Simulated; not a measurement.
Stacking variants in GaSe

Base system: GaSe in the beta-GaS type structure (space group P6_3/mmc, No. 194; layered, stacked along the Cartesian z axis).

```
GaSe
1.0
    3.76901     0.00000     0.00000
   -1.88451     3.26406     0.00000
    0.00000     0.00000    15.95971
Ga Se
4 4
Direct
  0.33333   0.66667   0.17345
  0.66667   0.33333   0.67345
  0.66667   0.33333   0.82655
  0.33333   0.66667   0.32655
  0.33333   0.66667   0.59959
  0.66667   0.33333   0.09959
  0.66667   0.33333   0.40041
  0.33333   0.66667   0.90041
```

Each stacking is fully relaxed; a/√3 is a third of the long diagonal of a hexagonal layer's cell, and shifts in brackets are in units of the in-plane vectors.

Calculations: DFT with PBE-D3(BJ), PAW potentials and a 420 eV plane-wave cutoff, no spin-orbit coupling.

```csv
case,band gap,density
base,0.87 eV,5.03 g/cm³
"two layers a cell, second shifted by a/√3 one way, start P-6m2",0.81 eV,5.05 g/cm³
"one layer a cell, next layer shifted by a/√3 one way, start R3m",0.81 eV,5.05 g/cm³
"one layer a cell, next layer not shifted, start P-6m2",1.25 eV,4.68 g/cm³
```

Stability against distortions was not tested.
